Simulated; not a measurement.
## Response to strain in FePt

Consider FePt (space group P4/mmm, No. 123; a = 2.7313 Å, c = 3.7630 Å; ferromagnetic; relaxed with 0.1 eV smearing). Axes: x, y, z lie along a, b, c of the conventional cell.

Strains are applied to the cell and any free atomic positions relax; under biaxial strain the out-of-plane vector relaxes too.

All numbers come from PBE, no SOC.

Candidates:
(a) biaxial strain −1.93 %, plane normal [001], relaxed out of plane
(b) biaxial strain +0.26 %, plane normal [001], relaxed out of plane
(c) biaxial strain +3.12 %, plane normal [001], relaxed out of plane

Notes on the quantities. in-plane stress: mean in-plane stress (compression positive).

Order them by in-plane stress, lowest first, and estimate each stress in GPa.

(c) biaxial strain +3.12 %, plane normal [001], relaxed out of plane (-7.0 GPa), (b) biaxial strain +0.26 %, plane normal [001], relaxed out of plane (-0.7 GPa), (a) biaxial strain −1.93 %, plane normal [001], relaxed out of plane (+6.4 GPa)

The magnetic state is the one reached from the starting moments; the real material's order can differ, and small cells can't hold many antiferromagnetic ones. Stability against distortions was not tested.
